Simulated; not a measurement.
## How far PBE-D3(BJ) and r2SCAN+rVV10 part for MoSe2, isotropic strain +1.33 %

Consider MoSe2 in the 2H-MoS2 type structure (space group P6_3/mmc, No. 194; a = 3.277 Å, c = 12.731 Å; layered, stacked along the Cartesian z axis).

(Cell as relaxed with PBE-D3(BJ).)

Levels (PAW, earlier PAW set): PBE-D3(BJ) (420 eV, scalar-relativistic without spin-orbit coupling); r2SCAN+rVV10 (500 eV, no spin-orbit coupling).

Each level relaxes its own structure.

```json
[
 {"base": "volume per atom", "PBE-D3(BJ)": "19.73 Å³", "r2SCAN+rVV10": "20.64 Å³"},
 {"base": "lattice parameter a", "PBE-D3(BJ)": "3.277 Å", "r2SCAN+rVV10": "3.305 Å"},
 {"base": "band gap", "PBE-D3(BJ)": "0.74 eV", "r2SCAN+rVV10": "0.98 eV"}
]
```

The change: an isotropic linear strain of +1.33 %, atoms relaxed at fixed cell.

```json
[
 {"quantity": "largest internal atomic displacement", "PBE-D3(BJ)": "0.034 Å", "r2SCAN+rVV10": "…"},
 {"quantity": "energy relative to the base (free energy F)", "PBE-D3(BJ)": "+6.0 meV/atom", "r2SCAN+rVV10": "…"},
 {"quantity": "pressure (mean of the normal stresses, compression positive)", "PBE-D3(BJ)": "-2.29 GPa", "r2SCAN+rVV10": "…"}
]
```

### Question
Given the PBE-D3(BJ) results, estimate those of r2SCAN+rVV10.

### Answer

- largest internal atomic displacement, r2SCAN+rVV10: 0.035 Å
- energy relative to the base (free energy F), r2SCAN+rVV10: +6.1 meV/atom
- pressure (mean of the normal stresses, compression positive), r2SCAN+rVV10: -2.25 GPa

The two differ in detail. Neither level is exact; r2SCAN+rVV10 is the comparison here, not a measurement.

Gaps are read on the SCF mesh and a high-symmetry path. Stability against distortions was not tested.
